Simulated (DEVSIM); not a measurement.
Device: TaN/ZrO2/p-Si capacitor, at 300 K.

```csv
layer (left to right),material,thickness (nm),Na (cm⁻³)
1,ZrO2,4.10,-
2,Si,350,2.7e18
```

Metal gate on the left, work function 4.4 eV. Fixed charge at the semiconductor interface 0 cm⁻² (in units of +e); no interface traps.

The device is made up for the run: typed textbook-type constants, with dimensions and the other settings drawn at random. Values at 300 K.

```
parameter      ZrO2       Si
-------------  ----  -------
gap (eV)        5.7    1.124
affinity (eV)   2.6     4.05
permittivity     25     11.7
Nc (cm⁻³)         -  2.86e19
Nv (cm⁻³)         -   3.1e19
```

Simulated with DEVSIM: 1D Poisson equation in equilibrium, Boltzmann statistics, complete ionisation; no quantum confinement or tunnelling. Metal contacts follow the ideal Schottky-Mott rule: no Fermi-level pinning, no interface dipoles.

The substrate doping was swept, all else fixed.

```tsv
substrate doping (cm^-3)	flat-band voltage (V)	threshold voltage (band bending 2φF) (V)	minimum of the low-frequency capacitance (μF/cm²)
1.4e17	-0.63	0.25	0.128
2.7e17	-0.65	0.28	0.172
5.4e17	-0.67	0.32	0.233
1.4e18	-0.69	0.40	0.356
2.7e18	-0.71	0.47	0.476
5.4e18	-0.73	0.56	0.636
```

From the first row to the last the flat-band voltage goes from -0.63 to -0.73. From the first row to the last the threshold voltage (band bending 2φF) goes from 0.25 to 0.56.
